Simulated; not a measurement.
Response to strain in MgNi3C

Consider MgNi3C in the anti-perovskite structure (space group Pm-3m, No. 221; a = 3.7722 Å; non-magnetic). Axes: x, y, z lie along the cube axes.

Strains are applied to the cell and any free atomic positions relax; under biaxial strain the out-of-plane vector relaxes too.

All numbers come from an electronic-structure code, PBEsol, PAW, cutoff 420 eV, no spin-orbit coupling.

Candidates:
(a) isotropic strain −0.85 %
(b) biaxial strain −1.05 %, plane normal [001], relaxed out of plane
(c) biaxial strain +0.71 %, plane normal [111], relaxed out of plane

Notes on the quantities. energy relative to the base: free energy F.

### Question
Order them by energy relative to the base, highest first.

### Answer
(a) isotropic strain −0.85 % (+4.3 meV/atom), (b) biaxial strain −1.05 %, plane normal [001], relaxed out of plane (+3.0 meV/atom), (c) biaxial strain +0.71 %, plane normal [111], relaxed out of plane (+0.7 meV/atom)

Without a gap, meshes like the base's 12×12×12 leave anisotropic stresses uncertain by several tenths of a GPa, and small strain energies with them. No phonon test of stability was made. Starting moments died away, wholly or in part, for the base; another magnetic solution may exist. The final runs are not spin-polarised.
